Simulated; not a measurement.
**By hand: formation energy of BeS (wurtzite, P6₃mc) from the elements**

Consider the formation energy of BeS (wurtzite, P6₃mc) from the elements. Reaction: S (Fddd) + Be (hcp) → BeS (wurtzite). Negative: the products are lower in energy. The value is per atom of the solid.

BeS (wurtzite, P6₃mc), 4 atoms in the cell, strained: lattice held at the given values; this is a structure built by hand that this text hasn't matched to a measured one. Conventional cell: a = 3.391 Å, b = 3.391 Å, c = 5.554 Å, α = 90.00°, β = 90.00°, γ = 120.00°.

Setting: static, neutral cells (PAW) whose structures rest at the PBE+D3(BJ) level. The program runs with its PAW set soft_1. Other levels take these structures. The lattices are those relaxed with PBE+D3(BJ) or held as stated, so at other levels the solids can be strained. Larger cells are relaxed from a start prepared with the learned potential CHGNet, on a coarser mesh till forces fall under 0.03 eV/Å, which some starts already meet. A dispersion term (D3(BJ), or D4 for r2SCAN) was computed beside these levels and is taken off wherever the name lacks it. Space groups of crystals are read within 0.01 Å.

Total energies of the cells in eV, at zero smearing width. They compare only within one column; the weights balance every element.

| cell | atoms | weight | PBE |
|---|---|---|---|
| BeS (wurtzite) | 4 | +16 | -1993.86504 |
| S (Fddd) | 32 | −1 | -28864.73749 |
| Be (hcp) | 2 | −16 | -185.50532 |

PBE: 16 × (-1993.86504) − (-28864.73749) − 16 × (-185.50532) = -69.018 eV; dividing by 64 atoms gives -1.08 eV/atom.

What follows from the PBE value: A formula unit of BeS has 2 atoms, so it forms with -1.0784 × 2 = -2.157 eV, or -208.1 kJ/mol at 96.485 kJ/mol per eV.
